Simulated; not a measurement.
Subject: the energy of one form of Li over another. The value is E(A) − E(B), in meV per atom.

A: Li (R-3m), 3 atoms in the cell; this is a structure built by hand that this text hasn't matched to a measured one, k-point mesh 22×22×22 on the run's own vectors.
```xyz
3
Lattice="-1.4769 2.5581 0.0000 -2.9539 0.0000 0.0000 -1.4769 0.8527 7.2585" Properties=species:S:1:pos:R:3 pbc="T T T"
Li    -1.4769     0.8527     7.2585
Li    -1.4769     0.8527     2.4191
Li    -4.4308     2.5581     4.8394
```

B: Li (fcc, Fm-3m), 1 atom in the cell; this is a structure built by hand that this text hasn't matched to a measured one, k-point mesh 24×24×24 on the run's own vectors.
```yaml
crystal:
  lattice:
    - [0.00000, 2.09179, 2.09179]
    - [2.09179, 0.00000, 2.09179]
    - [2.09179, 2.09179, 0.00000]
  atoms:
    - { symbol: Li, position: [0.00000, 0.00000, 0.00000] }
```

Plane-wave PAW calculations with the program, its default PAW set, cutoff 420 eV, 500 eV for r2SCAN. The structures are at rest with PBE+D3(BJ); other levels are single points on them. Neutral cells; Fermi-Dirac smearing of at most 0.10 eV in the solids, energies taken to zero width. The lattices are those relaxed with PBE+D3(BJ), so at other levels the solids can be strained, which adds to the spread. A dispersion term (D3(BJ), or D4 for r2SCAN) was computed beside these levels and is taken off wherever the name lacks it. Nuclei at rest; no vibrational terms.

Q: Predict the value from PBE.

A: 0 meV/atom for A less B, too close to call.

Q: List the value at the remaining levels and say how far they part.

A: 
```json
[
 {"Method": "PBE+D3(BJ)", "value (meV/atom)": "0", "less PBE": "0"},
 {"Method": "r2SCAN+D4", "value (meV/atom)": "0", "less PBE": "0"}
]
```

The levels shown span only 0 meV/atom, too little to tell them apart.
